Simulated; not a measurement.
A calculation on IrGe₄ (P3₁21, No. 152, 15 atoms in the cell; start mp-489) returned lattice constant a 6.212 Å, lattice parameter c 7.815 Å, equilibrium volume per atom 17.41 Å³/atom, formation enthalpy -0.207 eV/atom.

**Question.** Which level of theory produced these numbers?
(A) PBE-D3(BJ)
(B) PBE
(C) r²SCAN-D4
(D) LDA

**Answer.** A, PBE-D3(BJ)

The others give: PBE 6.285 Å, 7.894 Å, 18.01 Å³/atom, -0.167 eV/atom; LDA 6.156 Å, 7.735 Å, 16.92 Å³/atom, -0.212 eV/atom; r²SCAN-D4 6.209 Å, 7.783 Å, 17.33 Å³/atom, -0.134 eV/atom.

Unless a cell is named, each level is at its own relaxed cell (LDA 16.92, PBE 18.01, PBE-D3(BJ) 17.41, r²SCAN-D4 17.33 Å³/atom).

Caveats: the relaxation could not lower the start's symmetry, so the cell can be a saddle point above a distorted one (PBE, LDA, r²SCAN-D4, PBE-D3(BJ)). The program's density-functional and Hartree–Fock values are scalar-relativistic unless marked +SOC, with PAW data made under PBE.

A start named mp-… is a Materials Project structure, which need not be a measured phase.
